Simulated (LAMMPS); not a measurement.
One boundary with several potentials: a symmetric tilt boundary about [001] in Cu (fcc), boundary plane (310) of one grain on (3-10) of the other, Σ5.

Potentials compared:
- EAM-type AlCu.adp: classical force field (static), pair style adp, file AlCu.adp (LAMMPS); Apostol and Mishin, Phys Rev B 83, 054116 (2011)
- EAM-type AlCu.eam.alloy: classical force field (static), pair style eam/alloy, file AlCu.eam.alloy (LAMMPS); Cai and Ye, Phys Rev B, 54, 8398-8410 (1996)
- EAM-type CuNi.eam.alloy: classical force field (static), pair style eam/alloy, file CuNi.eam.alloy (LAMMPS); Onat and Durukanoglu, J Phys Cond Matt, 26, 035404 (2014)
- EAM-type CuZr_mm.eam.fs: classical force field (static), pair style eam/fs, file CuZr_mm.eam.fs (LAMMPS)
- EAM-type Cu_mishin1.eam.alloy: classical force field (static), pair style eam/alloy, file Cu_mishin1.eam.alloy (LAMMPS); Mishin, Phys Rev B, 63, 224106 (2001)
- EAM-type Cu_zhou.eam.alloy: classical force field (static), pair style eam/alloy, file Cu_zhou.eam.alloy (LAMMPS); Zhou et al, Acta Mater, 49, 4005 (2001)
- EAM-type smf7: classical force field (static), pair style eam, the elements' _smf7.eam files (smf7) (LAMMPS); Foiles, Phys Rev B 32, 7685 (1985)
- EAM-type universal-3 set of Foiles, Baskes and Daw: classical force field (static), pair style eam, the elements' _u3.eam files (universal-3 set of Foiles, Baskes and Daw) (LAMMPS); Foiles et al, Phys Rev B, 33, 7983 (1986)
- MEAM AlSiMgCuFe.meam: classical force field (static), pair style meam, file AlSiMgCuFe.meam (LAMMPS); Jelinek, Groh, Horstemeyer, Houze, Kim, Wagner, Moitra and Baskes, Phys Rev B, 85, 245102 (2012)
- MEAM library.meam-Cu: classical force field (static), pair style meam, file library.meam (library.meam-Cu) (LAMMPS); Baskes, Phys Rev B, 46, 2727-2742 (1992)
- SNAP Cu_Zuo_JPCA2020.quadratic.snap: machine-learned potential (static), pair style snap, file Cu_Zuo_JPCA2020.quadratic.snap (LAMMPS); Y. Zuo, C. Chen, X, Li, Z. Deng, Y. Chen, J. Behler, G. Csányi, A. V. Shapeev, A. P. Thompson, M. A. Wood, S. P. Ong, "Performance and Cost Assessment of Machine Learning Interatomic Potentials" J. Phys. Chem. A 124, 4, 731-745 (2020)
- bond-order AlCu.bop.table: classical force field (static), pair style bop, file AlCu.bop.table (LAMMPS); Zhou, Ward, and Foster, Phys. Chem. Chem. Phys., under consideration

```
potential                                               energy  excess volume  lattice constant
--------------------------------------------------  ----------  -------------  ----------------
bond-order AlCu.bop.table                           0.920 J/m²         0.21 Å           3.615 Å
EAM-type AlCu.adp                                   0.905 J/m²         0.32 Å           3.615 Å
EAM-type AlCu.eam.alloy                             0.887 J/m²         0.35 Å           3.615 Å
EAM-type CuNi.eam.alloy                             0.888 J/m²         0.34 Å           3.615 Å
EAM-type CuZr_mm.eam.fs                             0.980 J/m²         0.30 Å           3.639 Å
EAM-type Cu_mishin1.eam.alloy                       0.905 J/m²         0.32 Å           3.615 Å
EAM-type Cu_zhou.eam.alloy                          0.832 J/m²         0.26 Å           3.615 Å
EAM-type smf7                                       0.875 J/m²         0.33 Å           3.615 Å
EAM-type universal-3 set of Foiles, Baskes and Daw  0.895 J/m²         0.31 Å           3.615 Å
MEAM AlSiMgCuFe.meam                                0.783 J/m²         0.30 Å           3.620 Å
MEAM library.meam-Cu                                 1.04 J/m²         0.45 Å           3.620 Å
SNAP Cu_Zuo_JPCA2020.quadratic.snap                 0.891 J/m²         0.30 Å           3.636 Å
```

Caution: the potential MEAM library.meam-Cu is a first-neighbour MEAM set with a 4 Å cutoff, used here without a parameter file and away from the static properties it was fitted to.

Caution (row MEAM library.meam-Cu): the lowest energy was reached by under three starts, so a lower structure may have been missed.
